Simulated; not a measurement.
Starting geometry of a relaxation of a model of amorphous Si₂₄O₄₉Be, as a machine-learned potential (CHGNet) left it. It is a model cell: composition and starting density were chosen by hand, and all elements were melted together.

```xyz
74
Lattice="10.3393 0.0000 0.0000 0.0000 10.3393 0.0000 0.0000 0.0000 10.3393" Properties=species:S:1:pos:R:3 pbc="T T T"
Si     2.4872     7.3156     4.9586
Si     8.9997     6.8116     1.4281
Si     8.3662     1.4521     5.9436
Si     5.0354     8.9117     5.5787
Si     1.2170     3.1548     9.2004
Si     7.6384     4.5237     6.5044
Si     6.6221     3.2511     0.4293
Si     3.9614     4.1727     0.1654
Si     5.2662     3.5596     2.8119
Si     9.6385     5.7764     8.7998
Si     6.7571     0.4662     9.9428
Si     5.4055     8.9657     8.4354
Si     4.0885     7.2755     0.4615
Si     1.5866     7.1278     2.1511
Si     1.8366     4.7666     3.9331
Si     9.0695     1.9082     0.1598
Si     9.2246     4.7632     3.8543
Si     1.0069     0.9976     6.9061
Si     4.8338     0.5492     3.4859
Si     2.0325     1.5424     4.0559
Si     7.6423     8.8901     6.6398
Si     0.3175     8.2775     7.1328
Si     6.4186     8.5948     1.7190
Si     9.3982     1.6628     3.1762
O      8.5400     5.2081     7.7102
O      2.6830     3.4423     9.8315
O      6.5962     8.3807     5.4660
O      8.8961     6.2072    10.2258
O      0.5987     1.1641     3.3798
O      7.8553     7.8573     1.9896
O      0.2811     2.2529    10.2043
O      4.9669     0.1015     5.0427
O      8.3824     1.0969     4.3282
O      1.8357     5.5001     2.4355
O      5.4777     2.0199     3.3130
O      5.3376     7.3839     1.5107
O      6.7911     9.3854     0.3612
O      0.3453     5.0144     4.5418
O      6.9204     8.3797     8.0425
O      8.3133     0.8218     9.5087
O      3.9887     7.9312     4.8239
O      1.6756     7.8092     3.6325
O      4.5001     8.1740     9.5163
O      4.4896     8.9265     7.1033
O      5.1191     4.5622     4.0390
O      0.0813     7.1543     8.3086
O      9.1747     8.3791     6.4017
O      5.6348     0.2179     8.7895
O      6.0724     4.9622     6.5868
O      8.1839     3.2920    10.2923
O      2.0267     1.0251     5.6177
O      0.8045     9.8157     7.5449
O      0.4400     4.5806     8.9333
O      6.5820     3.9408     1.9046
O      5.4313     3.8495     9.8142
O      1.5468     7.7220     6.2117
O      2.7671     5.6771     4.9547
O      7.7124     2.8674     6.4246
O      2.7146     7.7847     1.1768
O      9.9102     1.5290     6.4043
O      8.9616     5.6439     2.5392
O      5.6704     9.7117     2.6763
O      9.2748     3.2590     3.2862
O      3.2060     0.7490     3.2201
O      8.1642     5.0559     5.0364
O      8.9573     1.2529     1.6623
O      4.0236     3.6858     1.7296
O      7.6309     0.1871     6.6447
O      1.5191     2.1487     7.9428
O      3.7887     5.7690    10.3140
O      0.1440     7.4999     1.5097
O      2.2366     3.1871     3.9761
O      6.2305     1.6577     0.5677
Be     5.2134     4.9622     5.4139
```

These are PBE, scalar-relativistic without spin-orbit coupling (plane waves to 420 eV, PAW) values and carry that method's errors. Sampling: the zone centre alone; Fermi-Dirac width 0.02 eV; no spin polarisation. The cell is held.

Cut-offs for bonds: Si-Si 2.60 Å, Si-O 1.90 Å, Si-Be 2.28 Å, O-O 1.58 Å, O-Be 1.94 Å, Be-Be 2.11 Å. Two cations that share two anions don't count as bonded, nor two that share one unless they lie closer than Si-Si 2.38 Å, Si-Be 2.21 Å, Be-Be 2.05 Å.

Task: What does the relaxation do?

Result: The energy falls by 1 meV/atom in 8 steps, and the largest force component goes from 0.35 to 0.023 eV/Å. Self-consistency was reached. Stress components of up to 1.3 GPa stay. Mean coordination at one set of cut-offs (metal atoms count anions alone where O, N, F or Cl are present): Si 4.00 to 4.00, O 2.00 to 2.00, Be 2.00 to 2.00. Be on only two oxygens is unusual: in beryllium oxide and beryllium silicates it sits in a tetrahedron of oxygens. Here it comes from the fast-quenched starting model, and the relaxation merely keeps it, so it is no guide to how Be sits in real silica glass.

Task: Which 6 atoms move most, and how (Å, apart from the cell's own change and a common shift)?

Result: 
| atom | dx | dy | dz |
|---|---|---|---|
| O45 | -0.11 | -0.03 | -0.03 |
| Be74 | 0.08 | -0.06 | -0.05 |
| O26 | 0.03 | 0.03 | -0.09 |
| O59 | 0.06 | -0.01 | 0.06 |
| O36 | 0.08 | -0.02 | -0.03 |
| O30 | 0.06 | 0.06 | 0.01 |
